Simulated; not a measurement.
Structures of equal composition on the (111)B surface of zinc-blende GaAs (As plane on top): 2x2 Mg adatom at H3; 2x2 Mg adatom at T4. The slabs share one bottom face, and each structure is named by its start. These are constructed structures in small cells; real faces may alloy, dewet or reconstruct in larger ones, and not all known structures of the face are among them. Slabs of about 14 Å with all that they carry, Fermi-Dirac smearing of 0.025 eV. Bottom of the slabs: H caps. Relaxed from the named starts with such symmetry as they have, on meshes of like density; energies extrapolated to zero smearing; no spin-orbit coupling, no U. Spin-polarised runs, if any, are marked in brackets, and their order is one that fits the cell; the others ran without spin. Where a second, spin-polarised start was run, the lower counts.

Host crystal: zinc-blende GaAs, with a band gap (PBE, scalar-relativistic without spin-orbit coupling).

The numbers are results of r2SCAN, at the PBE geometry (plane waves to 500 eV, PAW), not measurements.

Question: Rank these by energy per 1x1 cell (lowest first), as r2SCAN, at the PBE geometry gives it.

Answer: 2x2 Mg adatom at H3 (0.000 eV [spin, 0.7 μB a cell], no gap over 0.04 eV on the mesh), 2x2 Mg adatom at T4 (0.059 eV [spin, 0.3 μB a cell], no gap over 0.04 eV on the mesh)
